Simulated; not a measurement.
CdI2 (P6₃mc, No. 186, 6 atoms in the cell; start mp-28248; the layered 4H polytype, a measured phase; the 2H polytype has another space group): properties by level of theory

| level (code) | lattice parameter a (Å) | lattice parameter c (Å) |
|---|---|---|
| LDA | 4.164 | 13.308 |
| PBE | 4.330 | 15.497 |
| PBEsol | 4.221 | 13.950 |
| PBE-D3(BJ) | 4.242 | 13.657 |

Caveats: the relaxation could not lower the start's symmetry, so the cell can be a saddle point above a distorted one (LDA, PBE, PBEsol, PBE-D3(BJ)). The program's density-functional and Hartree–Fock values are scalar-relativistic unless marked +SOC, with PAW data made under PBE.

The computed numbers hold no vibrational or temperature effects.

A start named mp-… is a Materials Project structure, which need not be a measured phase.

The program is an electronic-structure code.
